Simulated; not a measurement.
**Response to strain in PbTiO3**

The reference is PbTiO3 in the cubic perovskite structure (space group Pm-3m, No. 221; a = 3.966 Å). Axes: x, y, z lie along the cube axes.

Strains are applied to the cell and any free atomic positions relax; under biaxial strain the out-of-plane vector relaxes too.

All numbers come from PBE/PAW, spin-orbit coupling left out.

| change | gap character | volume per atom | band gap |
|---|---|---|---|
| base | – | 12.48 Å³ | 1.66 eV |
| biaxial strain +3.93 %, plane normal [111], relaxed out of plane | direct at L | 13.13 Å³ | 1.60 eV |
| uniaxial strain ε_xx = +2.62 % | indirect, X → Γ | 12.81 Å³ | 1.62 eV |
| tensor shear ε_xz = +2.49 % | indirect, S → Z | 12.47 Å³ | 1.55 eV |

Spin-orbit coupling, missing from the scalar runs, can matter with Pb. Whether these cells are dynamically stable was not tested. All final runs are without spin polarisation. Many cubic perovskites are stable only at high temperature; tilts and polar distortions were not tested. This is not the structure that PbTiO3 has at room temperature and ambient pressure. Labels are those of the standard path for the cell's own space group.
